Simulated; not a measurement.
Cubic perovskite CsCaF₃ was calculated with LDA (PAW).

Numerical settings: plane-wave cutoff 520 eV, 8×8×8 k mesh, Fermi–Dirac smearing 0.01 eV, scalar-relativistic PAW data made under PBE.

A third-order Birch–Murnaghan fit to the energies gives V0 = 17.123 Å³/atom, B0 = 64.6 GPa, B′ = 4.8.

```tsv
V (Å³/atom)	P (GPa)
16.082	?
16.424	2.98
16.766	?
17.108	0.05
17.451	?
17.793	-2.26
18.135	-3.23
```

Estimate the withheld pressures from this fit; the answers are the runs' own values.


- 16.082, P (GPa): 4.71
- 16.766, P (GPa): 1.43
- 17.451, P (GPa): -1.17

The formula P = (3/2) B0 (x^(7/3) − x^(5/3)) [1 + (3/4)(B′ − 4)(x^(2/3) − 1)] with x = V0/V meets the computed pressures within 0.01 GPa when these rounded values are put in.

Measured, for comparison: bulk modulus 50.9 GPa (room temperature, no zero-point or thermal correction; as tabulated in Vaitheeswaran et al. (2016), arXiv:1609.00541). Computed less measured: bulk modulus +27 % (against room or unstated temperature, where such soft solids are markedly softer).

Note: the relaxation could not lower the start's symmetry, so the cell can be a saddle point above a distorted one.

Spin–orbit coupling is not included.

Static lattice: no zero-point or thermal effects.
